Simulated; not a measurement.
Start from InSb in the wurtzite structure (space group P6_3mc, No. 186; a = 4.5972 Å, c = 7.5655 Å; a cell from a computed database, its experimental status unchecked).

The other end (x = 1) is InAs in the wurtzite structure (space group P6_3mc, No. 186; a model cell, its experimental status unchecked): 28.19 Å³/atom, gap zero; this end may not be an ambient phase.

Method: plane-wave PAW DFT at the PBEsol level (unnamed code 420 eV), no spin-orbit coupling, earlier PAW set.

Base values:

The shortest interatomic distance comes out as 2.820 Å.

The change: As replaces 66.7 % of the Sb, ordered in a cell of 12 atoms (starting symmetry P6_3mc) and fully relaxed.

Starting cell:

```xyz
12
Lattice="-2.1995 -3.8097 0.0000 -2.1995 3.8097 0.0000 0.0000 0.0000 -21.7183" Properties=species:S:1:pos:R:3 pbc="T T T"
In    -2.1995    -1.2699   -21.6310
In    -2.1995    -1.2699   -14.3916
In    -2.1995    -1.2699    -7.1521
In    -2.1995     1.2699   -18.0113
In    -2.1995     1.2699   -10.7718
In    -2.1995     1.2699    -3.5324
As    -2.1995    -1.2699   -17.1000
As    -2.1995    -1.2699    -9.8606
Sb    -2.1995    -1.2699    -2.6211
As    -2.1995     1.2699   -20.7197
Sb    -2.1995     1.2699   -13.4803
As    -2.1995     1.2699    -6.2409
```

Problem. Predict the new mixing energy, deviation of the volume from the linear and shortest interatomic distance.

Solution. The mixing energy is +0.02 eV/atom (to 0.01 eV only: unlike meshes or grids) (against an end that may be hypothetical); the deviation of the volume from the linear (Vegard-type) interpolation comes out as -0.2 %; the shortest interatomic distance decreases by 0.182 Å to 2.638 Å.

Each cell is one ordered arrangement of few atoms, which overstates ordering effects compared with a random alloy. Spin-orbit coupling, missing from the scalar runs, can matter with Sb. No phonon test of stability was made. The base started in Cmc2_1 and relaxed to P6_3mc at this level. The final runs are not spin-polarised. This is not the structure that InSb has at room temperature and ambient pressure. This is not the structure that InAs has at room temperature and ambient pressure. A zero or small gap of In3SbAs2, InSb and InAs can be the functional's error rather than a property of the material.
